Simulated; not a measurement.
# A short convergence ladder for NaNiO₂ (C2/m, 4 atoms in the cell)

```
CELL_PARAMETERS angstrom
      2.64937    -1.40567     0.00000
      2.64937     1.40567     0.00000
     -1.94969     0.00000     5.14410
ATOMIC_POSITIONS crystal
  Na 0.50000 0.50000 0.50000
  Ni 0.00000 0.00000 0.00000
  O  0.28529 0.28529 0.80283
  O  0.71471 0.71471 0.19717
```
Moments meant for the start (each program seeds them in its own way; μB, in the order of the atoms Na Ni O O): 0.0 2.0 0.0 0.0.

Base method: LDA (PW92), default PAW files made with PBE (plane waves).

Base settings: basis.ecutwfc = 30.9 Ry; kpoints.mp_grid.grid = 10 10 5; hamiltonian.xc = lda; hamiltonian.pseudopotentials = {kind: paw} (the program's default PAW files); magnetization.spin_polarized = true; scf.occupations.method = fermi_dirac; scf.occupations.width = 0.0015 Ry.

**The force threshold of a relaxation**

On NaNiO2 (Cm, 4 atoms in the cell): one atom moved by 0.15 angstrom.

In this ladder: relax = atoms.

The mesh stays at the base's, so the ladder's end is converged at best in this setting alone.

Only quantities that move along the ladder and can be compared are tabulated.

| relax.f_tol | largest force left (eV/Å) | relaxation steps |
|---|---|---|
| 0.2 eV/Å | 0.0563 | 3 |
| 0.1 eV/Å | 0.0544 | 4 |
| 0.05 eV/Å | 0.0159 | 4 |
| 0.03 eV/Å | 0.0191 | 4 |
| 0.02 eV/Å | 0.0029 | 5 |
| 0.01 eV/Å | 0.0040 | 5 |
| 0.005 eV/Å | 0.0050 | 6 |
| 0.002 eV/Å | 0.0016 | 6 |
| 0.001 eV/Å | 0.0000 | 7 |

Coarsest relax.f_tol that holds the largest force left within 0.01 eV/Å of the last step, with all finer ones: 0.02 eV/Å; the step before is off by 0.019 eV/Å.

On the base run: the starting cell comes from a database of computed structures (which also holds hypothetical and non-ambient phases and stackings), without a prior relaxation at this level. Its lattice was rescaled by up to half a per cent. With one magnetic atom in the cell only a parallel order is possible. In the base run, with a pressure of about -5 GPa the cell is away from its equilibrium volume at this level.

Keys are those of the program.
